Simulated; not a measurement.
Unnamed-code run on MnBe3 (P4mm, 4 atoms in the cell): self-consistent single point.

Method of the run: LDA (PW92), default PAW files made with PBE (plane waves; the unnamed code).

```xyz
4
Lattice="3.2355 0.0000 0.0000 0.0000 3.2355 0.0000 0.0000 0.0000 3.2355" Properties=species:S:1:pos:R:3 pbc="T T T"
Be     0.0500     1.6177     1.6177
Be     1.6177     0.0000     1.6177
Be     1.6177     1.6177     0.0000
Mn     0.0000     0.0000     0.0000
```
Moments meant for the start (each program seeds them in its own way; μB, in the order of the atoms Be Be Be Mn): 0.0 0.0 0.0 4.0.

Reference input (self-consistent single point, DFT, LDA (PW92), plane waves, default PAW files made with PBE): basis.ecutwfc = 420 eV; kpoints.mp_grid.grid = 10 10 10; hamiltonian.xc = lda; hamiltonian.pseudopotentials = {kind: paw} (the program's default PAW files); magnetization.spin_polarized = true; scf.occupations.method = gaussian; scf.occupations.width = 0.1 eV. This run's input differs from it in these lines:

Unnamed-code input:
```diff
@@ -13,3 +13,3 @@
 kpoints:
-  mp_grid: { grid: [10, 10, 10] }
+  mp_grid: { grid: [13, 13, 13] }
 hamiltonian:
@@ -20,3 +20,3 @@
 scf:
-  occupations: { method: gaussian, width: 0.1 }
+  occupations: { method: gaussian, width: 0.02 }
 output:
```

Log, with long lists cut:

```
SCF iter   1: F=—  HF=-4109.645938 eV  |F-HF|=—  |Δ(HF+E_count)|=         —  Δρ=2.57e-1 (↑2.57e-1 ↓1.15e-1)  dr2=7.32e0  dr2_m=1.05e1  M=0.789 μB ∫|m|=0.951 μB  β_m=0.30  ethr=3.10e-3  ⟨swp⟩=5.8  Hψ=32044  notcnv=0
Mixer restart at iter 1: flushing history
all-band conjugate gradients solve this SCF's bands
preconditioner: auto → none
   [... lines left out ...]
SCF iter  11: F=—  HF=-4106.625762 eV  |F-HF|=—  |Δ(HF+E_count)|=   3.39e-7  Δρ=4.67e-6 (↑4.67e-6 ↓2.72e-6)  dr2=3.10e-9  dr2_m=3.82e-9  M=0.865 μB ∫|m|=1.104 μB  β_m=0.92  ethr=6.94e-9  ⟨swp⟩=2.3  Hψ=8803  notcnv=0  defer=692
SCF iter  12: F=-4106.625762 eV  HF=-4106.625762 eV  |F-HF|=2.35e-9  |Δ(HF+E_count)|=  2.56e-10  Δρ=1.41e-6 (↑1.33e-6 ↓1.41e-6)  dr2=2.72e-9  dr2_m=2.76e-11  M=0.865 μB ∫|m|=1.104 μB  ethr=1.47e-11  ⟨swp⟩=5.8  Hψ=27078  notcnv=0
SCF 1 converged in 12 iterations: F = -4106.625762 eV  dr2 = 2.72e-9
Magnetization: 0.8648 μB (10.9324 up, 10.0676 down)
Absolute magnetization: 1.1044 μB (∫|ρ↑−ρ↓|, with the PAW one-centre terms)
Spin contamination: 0.0235 ħ² per cell (⟨S²⟩ above its minimum at these occupations)
Per-site moments (μB) at R_I (Å): [(-0.02610557116805922, 0.9292601546676055), (-0.026056704455602347, 0.9292601546676055), (-0.026056704455602125, 0.9292601546676055), (0.9298185004855453, 0.9437301041438458)]
Free energy (F): -4106.625762 eV
Internal energy: -4106.625346 eV  (E = F + TS)
E sigma→0 (E₀):  -4106.625554 eV
Entropy (-TS):   -0.000416 eV (-0.104 meV/atom)
Fermi energy:    11.369420 eV
--- Forces (eV/Å), atoms counted from 1 ---
  atom   1  Be    -0.38169744    -0.00000000     0.00000000
   [... lines left out ...]
  atom   4  Mn     0.19927391    -0.00000000     0.00000000
--- Stress (GPa, compression-positive) ---
       -7.527331       0.000000       0.000000
        0.000000      -7.502348       0.000000
        0.000000       0.000000      -7.502348
  P = ⅓ Tr σ = -7.5107 GPa (-75.107 kbar)
  The stress holds the Pulay correction. Without it, at fixed plane waves, as pw.x and ABINIT print it: P = -7.5519 GPa
```

The run converged in 12 iterations. Against the reference run the free energy rises by 1.1 meV/atom, the pressure goes from -7.66 to -7.51 GPa, the largest force hardly changes (0.378 to 0.382 eV/Å) and the size of the net moment hardly changes (0.21 to 0.22 μB/atom).

The starting cell comes from a database of computed structures (which also holds hypothetical and non-ambient phases and stackings), without a prior relaxation at this level. Its lattice was rescaled by up to half a per cent. One atom was moved a little off its site on purpose. The moments shrank to a small part of their start, a low-spin state that need not be the lowest. With a pressure of about -8 GPa the cell is away from its equilibrium volume at this level. The unnamed code's pressure includes its estimate of the finite-basis (Pulay) stress.

Cost on one core of a shared machine: roughly 30 s.
